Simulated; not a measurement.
# CoAs3: response to strain

Start from CoAs₃ (space group Im-3, No. 204; non-magnetic).

```yaml
crystal:
  lattice:
    - [-4.07530, 4.07530, 4.07530]
    - [4.07530, -4.07530, 4.07530]
    - [4.07530, 4.07530, -4.07530]
  atoms:
    - { symbol: Co, position: [0.50000, 0.00000, 0.00000] }
    - { symbol: Co, position: [0.00000, 0.50000, 0.00000] }
    - { symbol: Co, position: [0.50000, 0.50000, 0.50000] }
    - { symbol: Co, position: [0.00000, 0.00000, 0.50000] }
    - { symbol: As, position: [0.49320, 0.34089, 0.15231] }
    - { symbol: As, position: [0.50680, 0.65911, 0.84769] }
    - { symbol: As, position: [0.18858, 0.34089, 0.84769] }
    - { symbol: As, position: [0.81142, 0.65911, 0.15231] }
    - { symbol: As, position: [0.15231, 0.49320, 0.34089] }
    - { symbol: As, position: [0.84769, 0.50680, 0.65911] }
    - { symbol: As, position: [0.84769, 0.18858, 0.34089] }
    - { symbol: As, position: [0.15231, 0.81142, 0.65911] }
    - { symbol: As, position: [0.34089, 0.15231, 0.49320] }
    - { symbol: As, position: [0.65911, 0.84769, 0.50680] }
    - { symbol: As, position: [0.34089, 0.84769, 0.18858] }
    - { symbol: As, position: [0.65911, 0.15231, 0.81142] }
```

Cartesian axes are those of the cell as printed.

Strains are applied to the cell and any free atomic positions relax; under biaxial strain the out-of-plane vector relaxes too; under stress the whole cell relaxes.

All numbers come from Kohn–Sham DFT with the PBEsol functional, run with PAW and 420 eV plane waves, without spin-orbit coupling.

Notes on the quantities. energy relative to the base: free energy F.

```json
[
 {"case": "base", "energy relative to the base": "0 meV/atom", "space group": "Im-3 (No. 204)", "shortest interatomic distance": "2.310 Å"},
 {"case": "biaxial strain −1.27 %, plane normal [110], relaxed out of plane", "energy relative to the base": "+4.9 meV/atom", "space group": "C2/m (No. 12)", "shortest interatomic distance": "2.285 Å"},
 {"case": "biaxial strain −1.99 %, plane normal [111], relaxed out of plane", "energy relative to the base": "+12 meV/atom", "space group": "R-3 (No. 148)", "shortest interatomic distance": "2.278 Å"},
 {"case": "isotropic strain +2.11 %", "energy relative to the base": "___", "space group": "Im-3 (No. 204)", "shortest interatomic distance": "2.359 Å"},
 {"case": "uniaxial stress, 1 GPa compression along z", "energy relative to the base": "+0.2 meV/atom", "space group": "Immm (No. 71)", "shortest interatomic distance": "___"}
]
```

Complete the table.


- isotropic strain +2.11 %, energy relative to the base: +25 meV/atom
- uniaxial stress, 1 GPa compression along z, shortest interatomic distance: 2.304 Å

Beyond what the load breaks, stability against distortions was not tested. Starting moments died away, wholly or in part, for the base; another magnetic solution may exist. All final runs are without spin polarisation.
